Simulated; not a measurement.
## Alloy series in Rh

The parent structure is Rh in the fcc (Cu type) structure (space group Fm-3m, No. 225; a = 3.830 Å).

The other end (x = 1) is Bi in the fcc (Cu type) structure (space group Fm-3m, No. 225; a hypothetical phase, not in the database extracts checked): 31.80 Å³/atom, gap zero; this end may not be an ambient phase.

Bi replaces a fraction x of Rh; each row is one arrangement (x, atoms in the cell, starting space group or random), fully relaxed.

Method: PBE (PAW, scalar-relativistic without spin-orbit coupling).

Candidates:
(a) x(Bi) = 0.333, 3 atoms, I4/mmm
(b) x(Bi) = 0.75, 4 atoms, P4/mmm
(c) x(Bi) = 0.25, 4 atoms, P4/mmm
(d) x(Bi) = 0.75, 4 atoms, C2/m
(e) x(Bi) = 0.333, 3 atoms, P-3m1

Notes on the quantities. mixing energy: to 0.01 eV only: unlike meshes or grids; against an end that may be hypothetical.

Q: Order them by mixing energy, lowest first.

A: (b) x(Bi) = 0.75, 4 atoms, P4/mmm (-0.19 eV/atom), (d) x(Bi) = 0.75, 4 atoms, C2/m (-0.13 eV/atom), (c) x(Bi) = 0.25, 4 atoms, P4/mmm (+0.14 eV/atom), (a) x(Bi) = 0.333, 3 atoms, I4/mmm (+0.19 eV/atom), (e) x(Bi) = 0.333, 3 atoms, P-3m1 (+0.34 eV/atom)

These are small ordered cells, not random alloys; other orderings at the same x differ. Stability against distortions to lower symmetry was not tested. All final runs are without spin polarisation. An odd electron count without spin: BiRh2.
